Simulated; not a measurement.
Input and output of a self-consistent single point for MgSiH2O4 (P1, 8 atoms in the cell) (unnamed code).

Computed with PBEsol, PAW files made with PBE (plane waves; the unnamed code).

```
MgSi(HO2)2
1.0
    4.28268     0.00000     0.00000
    0.00000     2.85633     0.00000
   -0.26366     0.00000     4.77038
Mg Si H O
1 1 2 4
Cartesian
  1.98248   1.38730   2.42073
 -0.00117   0.04635   0.07317
 -0.13018  -0.01803   2.38851
  2.14754   1.43868  -0.05944
  3.30010   0.04472   3.21815
  0.74857  -0.00442   1.51453
  3.14026   1.38896   0.55525
  0.86947   1.42910   4.20025
```

Reference input (self-consistent single point, DFT, LDA (PW92), plane waves, PAW files made with PBE): kpoints.mp_grid.grid = 5 8 5; hamiltonian.xc = lda; hamiltonian.pseudopotentials = {kind: paw} (the program's default PAW files); scf.occupations.method = fixed. This run's input differs from it in these lines:

Unnamed-code input:
```diff
@@ -17,3 +17,3 @@
 hamiltonian:
-  xc: lda
+  xc: pbesol
   pseudopotentials: { paw: { folder: ./paw }, kind: paw }
```

Output (repeated stretches shortened):

```
SCF iter   1: F=—  HF=-4816.615836 eV  |F-HF|=—  |Δ(HF+E_count)|=         —  Δρ=1.07e-1  dr2=6.55e0  ethr=3.10e-3  ⟨swp⟩=5.0  Hψ=11858  notcnv=0  defer=583
all-band conjugate gradients solve this SCF's bands
preconditioner: auto → none
SCF iter   2: F=—  HF=-4814.729363 eV  |F-HF|=—  |Δ(HF+E_count)|=    1.89e0  Δρ=5.12e-2  dr2=7.61e-1  ethr=3.10e-3  ⟨swp⟩=3.1  Hψ=6296  notcnv=0  defer=589
SCF iter   3: F=—  HF=-4814.616016 eV  |F-HF|=—  |Δ(HF+E_count)|=   1.13e-1  Δρ=1.89e-2  dr2=1.39e-1  ethr=1.90e-3  ⟨swp⟩=2.3  Hψ=4770  notcnv=0  defer=548
   [... lines left out ...]
SCF iter   6: F=—  HF=-4814.627432 eV  |F-HF|=—  |Δ(HF+E_count)|=   6.46e-4  Δρ=5.39e-4  dr2=9.78e-5  ethr=4.84e-6  ⟨swp⟩=2.6  Hψ=4831  notcnv=0  defer=605
SCF iter   7: F=—  HF=-4814.627488 eV  |F-HF|=—  |Δ(HF+E_count)|=   5.62e-5  Δρ=1.63e-4  dr2=7.54e-6  ethr=2.44e-7  ⟨swp⟩=2.0  Hψ=4585  notcnv=0  defer=602
SCF iter   8: F=—  HF=-4814.627497 eV  |F-HF|=—  |Δ(HF+E_count)|=   8.70e-6  Δρ=9.63e-5  dr2=4.00e-6  ethr=1.88e-8  ⟨swp⟩=2.0  Hψ=3970  notcnv=0  defer=602
SCF iter   9: F=-4814.627496 eV  HF=-4814.627496 eV  |F-HF|=2.09e-8  |Δ(HF+E_count)|=   6.76e-7  Δρ=1.58e-5  dr2=5.36e-8  ethr=2.50e-10  ⟨swp⟩=11.1  Hψ=19564  notcnv=0
SCF 1 converged in 9 iterations: F = -4814.627496 eV  dr2 = 5.36e-8
Free energy (F): -4814.627496 eV
Internal energy: -4814.627496 eV  (E = F + TS)
E sigma→0 (E₀):  -4814.627496 eV
Fermi energy:    7.035516 eV
--- Forces (eV/Å), atoms counted from 1 ---
  atom   1  Mg     0.28546082     0.34361874    -0.22916396
  atom   2  Si    -0.73240899    -0.13349687    -2.96098087
  atom   3  H     -0.46498396     0.14677410     0.59071753
  atom   4  H     -0.25357020    -0.15211891     0.29038493
  atom   5  O     -0.53734559    -0.55604720    -0.26826459
  atom   6  O      1.36611976    -0.20909239     2.14150537
  atom   7  O      2.19805605     0.40281495     0.84652014
  atom   8  O     -1.86133046     0.15755247    -0.41073307
--- Stress (GPa, compression-positive) ---
        0.407849      -0.779755       8.491486
       -0.779754      -4.796453       0.684319
        8.491487       0.684318       3.398754
  P = ⅓ Tr σ = -0.3299 GPa (-3.299 kbar)
  The stress holds the Pulay correction. Without it, at fixed plane waves, as pw.x and ABINIT print it: P = -0.8848 GPa
```

The run converged in 9 iterations. Against the reference run the pressure goes from -6.02 to -0.33 GPa, the largest force goes from 2.976 to 3.053 eV/Å and the gap on the mesh moves little (4.838 to 4.845 eV).

The starting cell comes from a database of computed structures (which also holds hypothetical and non-ambient phases and stackings), without a prior relaxation at this level. Its atoms were displaced at random from the sites of space group no. 10. Forces in this geometry exceed 1 eV/Å. The unnamed code's pressure includes its estimate of the finite-basis (Pulay) stress. Without the estimate this run gives -0.88 GPa.
